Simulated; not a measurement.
The parent structure is PbS in the rock salt structure (space group Fm-3m, No. 225; a = 5.903 Å).

The other end (x = 1) is PbTe in the rock salt structure (space group Fm-3m, No. 225): 33.42 Å³/atom, gap 0.65 eV.

Computed with PBEsol, no spin-orbit coupling.

Base values:

The shortest interatomic distance comes out as 5.577 bohr.

One thing is altered: Te replaces 75.0 % of the S, ordered in a cell of 8 atoms (starting symmetry P4/mmm) and fully relaxed.

Starting cell:

```
CELL_PARAMETERS angstrom
      0.00000    -3.15801    -3.15801
      0.00000    -3.15801     3.15801
    -12.63204     0.00000     0.00000
ATOMIC_POSITIONS crystal
  Te 0.00000 0.00000 0.00000
  S  0.50000 0.50000 0.75000
  Te 0.00000 0.00000 0.50000
  Te 0.50000 0.50000 0.25000
  Pb 0.00000 0.00000 0.75000
  Pb 0.50000 0.50000 0.50000
  Pb 0.00000 0.00000 0.25000
  Pb 0.50000 0.50000 0.00000
```

Estimate the effect on the shortest interatomic distance.

The shortest interatomic distance grows by 0.033 bohr (5.577 bohr → 5.610 bohr).

What does the calculation give for the mixing energy after the change?

The mixing energy amounts to +0.05 eV/atom (to 0.01 eV only: unlike meshes or grids).

These are small ordered cells, not random alloys; other orderings at the same x differ. With Pb and Te present, leaving out spin-orbit coupling can change the band edges. Whether these cells are dynamically stable was not tested. The zero or small gap of Pb4Te3S and PbS can change with the level of theory.
